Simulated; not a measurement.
# GaSb, alloy series

The reference is GaSb in the zinc blende structure (space group F-43m, No. 216; a = 6.214 Å).

The other end (x = 1) is GaB in the zinc blende structure (space group F-43m, No. 216; a hypothetical phase, not in the database extracts checked): 15.08 Å³/atom, gap zero; this end may not be an ambient phase.

B replaces a fraction x of Sb; each row is one arrangement (x, atoms in the cell, starting space group or random), fully relaxed. The Cm cell at x = 0.75 did not stay zinc blende: it rebuilt on relaxing, and Sb and B, which both start on the anion sites, end up bonded to each other. The two cells at x = 0.75 thus differ in structure, not only in ordering.

The values are results of PBE, PAW, 420 eV (scalar-relativistic without spin-orbit coupling), not measurements.

Notes on the quantities. mixing energy: to 0.01 eV only: unlike meshes or grids; against an end that may be hypothetical.

```tsv
change	mixing energy	volume per atom
base	–	29.99 Å³
x(B) = 0.25, 8 atoms, P-43m	-0.01 eV/atom	25.15 Å³
x(B) = 0.25, 8 atoms, I-42m	-0.02 eV/atom	25.12 Å³
x(B) = 0.5, 8 atoms, I-42d	-0.03 eV/atom	20.95 Å³
x(B) = 0.75, 8 atoms, Cm	…	…
x(B) = 0.75, 8 atoms, I-42m	-0.03 eV/atom	17.46 Å³
```

**Question.** Complete the table.

**Answer.** 
- x(B) = 0.75, 8 atoms, Cm, mixing energy: -0.09 eV/atom
- x(B) = 0.75, 8 atoms, Cm, volume per atom: 17.05 Å³

These are small ordered cells, not random alloys; other orderings at the same x differ. Spin-orbit coupling, missing from the scalar runs, can matter with Sb. Whether these cells are dynamically stable was not tested. All final runs are without spin polarisation. A zero or small gap of GaSb can be the functional's error rather than a property of the material.
